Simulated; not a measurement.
Consider AgCl in the rock salt structure (space group Fm-3m, No. 225; a = 5.447 Å). Axes: x, y, z lie along the cube axes.

Calculations: PBEsol/PAW, no spin-orbit coupling.

A first run, uniaxial strain ε_zz = +0.98 %, gives secant values C11 ≈ 72 GPa and C12 ≈ 45 GPa from its stress. A second run applies isotropic strain +0.80 %.

Q: What does linear elasticity predict for the bulk modulus −ΔP/(ΔV/V₀) in the second run, and what does the run give?

A: Linear elasticity: (C11 + 2 C12)/3 = 54 GPa. The run gives 52 GPa; any difference comes from nonlinear terms at these strains and numerical noise.

Stability against distortions was not tested.
